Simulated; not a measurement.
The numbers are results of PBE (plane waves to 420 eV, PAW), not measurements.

Planar average of the electrostatic potential across the slab, in eV from the highest filled level, for N on the (111) surface of silicon (H on every top atom; a constructed slab, bottom: 1 H on 1 bottom sites), one in a cell of 52 Å², started at the site 'top H':

```csv
z (Å),V (eV)
5.20,4.75
5.49,4.75
5.78,4.75
6.07,4.75
6.36,4.75
6.64,4.75
6.93,4.75
7.22,4.75
7.51,4.75
7.80,4.74
8.09,4.72
8.38,4.69
8.67,4.59
8.96,4.36
9.24,3.76
9.53,2.42
9.82,2.43
10.11,2.24
10.40,-0.15
10.69,-4.35
10.98,-7.97
11.27,-10.25
11.56,-11.05
11.84,-9.65
12.13,-7.04
12.42,-3.12
12.71,0.59
13.00,2.08
13.29,1.73
13.58,-0.65
13.87,-4.80
14.16,-8.30
14.44,-10.55
14.73,-11.17
15.02,-9.57
15.31,-6.78
15.60,-2.73
15.89,0.83
16.18,2.15
16.47,1.64
16.76,-0.93
17.04,-5.11
17.33,-8.50
17.62,-10.69
17.91,-11.11
18.20,-9.38
18.49,-6.48
18.78,-2.36
19.07,1.03
19.36,2.19
19.64,1.53
19.93,-1.27
20.22,-5.53
20.51,-9.00
20.80,-11.28
21.09,-11.33
21.38,-9.08
21.67,-5.69
21.96,-1.37
22.24,1.76
22.53,2.85
22.82,2.72
23.11,3.53
23.40,4.21
23.69,4.21
23.98,4.32
24.27,4.51
24.56,3.99
24.84,3.61
25.13,4.02
25.42,4.91
25.71,5.48
26.00,5.64
26.29,5.70
26.58,5.73
26.87,5.73
27.16,5.74
27.44,5.74
27.73,5.74
28.02,5.74
28.31,5.74
28.60,5.74
28.89,5.74
29.18,5.74
```

Set-up: 41 atoms, 13.2 Å thick at the start with caps and adatoms under the adsorbate (thin: gaps and levels are the slab's own); mesh 3x3x1; 0.01 eV smearing; dipole correction on; 20 atoms held, the rest relaxed; symmetry of the start imposed; spin-polarised, ending with about 3.0 μB a cell; orders that need a larger cell were not tried, no spin-orbit, no U, no dispersion correction. At the end no host atom lies within bonding distance. In PBE it is, or lies within 0.03 eV of, the lowest of the starts that converged.

### Question
The surface cell has an area of 51.82 Å². What dipole along the normal does the step between the two vacuum levels imply?

### Answer
the top vacuum level lies 0.99 eV above the bottom one; p = −ε₀ A ΔV (ε₀ = 0.005526 e/(V·Å)) gives -0.28 e·Å a cell.
